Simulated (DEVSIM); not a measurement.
Structure: TaN/Ta2O5/n-InP capacitor, at 300 K.

```
layer (left to right)  material  thickness (nm)  Nd (cm⁻³)
---------------------  --------  --------------  ---------
1                         Ta2O5            3.90          -
2                           InP            5100     1.5e16
```

Metal gate on the left, work function 4.4 eV. Fixed charge at the semiconductor interface -1.4e11 cm⁻² (in units of +e); no interface traps.

Constants are typed, rounded textbook-type inputs, not results; the design itself was drawn at random and stands for no fabricated device. Values at 300 K.

| parameter | Ta2O5 | InP |
|---|---|---|
| gap (eV) | 4.4 | 1.344 |
| affinity (eV) | 3.3 | 4.38 |
| permittivity | 24 | 12.5 |
| Nc (cm⁻³) | - | 5.7e17 |
| Nv (cm⁻³) | - | 1.1e19 |

Model (solved in DEVSIM): 1D Poisson equation in equilibrium, Boltzmann statistics, complete ionisation; no quantum confinement or tunnelling. Metal contacts follow the ideal Schottky-Mott rule: no Fermi-level pinning, no interface dipoles.

The gate work function was swept, all else fixed.

```
gate work function (eV)  flat-band voltage (V)  threshold voltage (band bending 2φF) (V)
-----------------------  ---------------------  ----------------------------------------
4.1                                      -0.37                                     -1.46
4.25                                     -0.22                                     -1.31
4.4                                      -0.07                                     -1.16
4.55                                      0.08                                     -1.01
4.7                                       0.23                                     -0.86
```

From the first row to the last the flat-band voltage goes from -0.37 to 0.23. From the first row to the last the threshold voltage (band bending 2φF) goes from -1.46 to -0.86.
